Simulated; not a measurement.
Base system: PbSe in the rock salt structure (space group Fm-3m, No. 225; a = 6.218 Å). Axes: x, y, z lie along the cube axes.

Method: PBE, no SOC.

For the base:

| Property | Value |
|---|---|
| Band gap | 0.43 eV |

One thing is altered: tensor shear ε_xy = +0.57 % (engineering shear γ = 0.0114); the atoms relax in the strained cell.

Question: How does this affect the band gap?

Answer: The band gap decreases by 0.05 eV (0.43 eV → 0.38 eV).

Question: What does the calculation give for the energy relative to the base after the change?

Answer: The energy is nearly the same.

Spin-orbit coupling, missing from the scalar runs, can matter with Pb. No phonon test of stability was made.
